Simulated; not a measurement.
Start from TiB₂ (space group P6/mmm, No. 191; a = 3.017 Å, c = 3.185 Å).

Computed with PBEsol (PAW, spin-orbit coupling left out), earlier PAW set.

For the base:

```
Property   Result
--------  -------
Pressure  0.0 GPa
Band gap     zero
```

Now apply this change: every lattice vector is shortened by 1.32 %; the atoms relax in the strained cell.

**Question.** How does this affect the pressure?

**Answer.** The pressure (mean of the normal stresses, compression positive) goes from zero to 11.5 GPa.

**Question.** How does this affect the energy relative to the base?

**Answer.** The energy grows by 11 meV/atom.

**Question.** How does this affect the band gap?

**Answer.** The band gap is still zero.

A case with no gap was solved on a k-mesh chosen for an insulator, which is coarse for it. No phonon test of stability was made. All final runs are without spin polarisation.
